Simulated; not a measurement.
**Cl on the 1x1 (0001) surface of V2AlC (cut with top plane Al), one in a 1x1 cell, started at the site 'hollow Al-Al-Al over C at depth 3.3 Å'**

All values below come from PBE (plane waves to 420 eV, PAW).

Slab: 10 atoms, 13.1 Å thick at the start under the adsorbate; k 12x12x1, smearing 0.1 eV, dipole-corrected; 4 atoms held, the rest relaxed; held to the start's symmetry, so lower structures may exist; no spin, no spin-orbit, no U, no dispersion correction. At the end it is bonded to Al. In PBE it is, or lies within 0.03 eV of, the lowest of the starts that converged.

```
Property                                                                                                                Result
--------------------------------------------------------------------------------------  --------------------------------------
adsorption energy against ½ Cl2(g)                                                                                    -1.66 eV
work function of the top face                                                                                          4.60 eV
change of the work function                                                                                            0.42 eV
change of the step from the bottom to the top vacuum level, against the clean slab                                     0.42 eV
energy released by relaxation                                                                                          0.17 eV
height of the binding atom over the mean of the host atoms within 0.3 Å of the top one                                172.5 pm
nearest host atoms of the binding atom                                                  Al at 2.41 Å, V at 4.18 Å, C at 4.94 Å
largest move of a host atom                                                                                             0.05 Å
cost                                                                                            around 80 core-seconds (rough)
```

A negative adsorption energy means that the adsorbate is more stable on the surface than in its reference.
